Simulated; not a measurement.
Surface energy of the (221) surface of rock-salt SnTe in its 1x1 cell (cut with top plane Sn + Te, bottom plane Sn + Te), outermost plane spacing 1.07 Å in the ideal cut, worked from total energies, which count from the potentials' own zero.

Calculation: PBE (plane waves to 420 eV, PAW).

Slab: 22 atoms, Sn11Te11, 10.7 Å thick at the start; k 6x2x1, smearing 0.025 eV, dipole-corrected; all atoms relaxed; start symmetry kept, larger cells not searched; no spin, no spin-orbit, no U.

```
quantity                                                value
--------------------------------------------  ---------------
slab, Sn11Te11                                -143050.0469 eV
bulk cell, SnTe, on the slab's in-plane mesh   -13004.7390 eV
area of one face                                    61.632 Å²
```

**Question.** What surface energy follows, as the mean over the slab's two faces?

**Answer.** the slab holds N = 11 bulk cells, so E(slab) − N·E(bulk) = 2.082 eV. Divided by 2A = 123.26 Å² this is 16.9 meV/Å², and with 1 eV/Å² = 16.02 J/m², γ = 0.27 J/m².
